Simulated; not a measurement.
## CsPbCl3, response to strain

Start from CsPbCl$_{3}$ in the cubic perovskite structure (space group Pm-3m, No. 221; a = 5.736 Å). Axes: x, y, z lie along the cube axes.

Strains are applied to the cell and any free atomic positions relax.

Computed with PBE (plane waves to 420 eV, PAW, no spin-orbit coupling).

Notes on the quantities. energy relative to the base: free energy F.

```
change                       volume per atom  band gap  energy relative to the base
---------------------------  ---------------  --------  ---------------------------
base                                37.74 Å³   2.21 eV                   0 meV/atom
tensor shear ε_xy = +0.33 %         37.74 Å³   2.20 eV                 0.0 meV/atom
tensor shear ε_xy = +1.67 %         37.73 Å³   2.15 eV                +0.7 meV/atom
tensor shear ε_xy = +2.00 %         37.72 Å³   2.14 eV                +1.0 meV/atom
tensor shear ε_xy = +1.00 %         37.73 Å³   2.17 eV                +0.2 meV/atom
tensor shear ε_xy = +1.33 %         37.73 Å³   2.16 eV                +0.4 meV/atom
tensor shear ε_xy = +0.67 %         37.74 Å³   2.18 eV                +0.1 meV/atom
```

With Pb present, leaving out spin-orbit coupling can change the band edges. No phonon test of stability was made. Many cubic perovskites are stable only at high temperature; tilts and polar distortions were not tested. This is not the structure that CsPbCl3 has at room temperature and ambient pressure.

The program is a first-principles code.
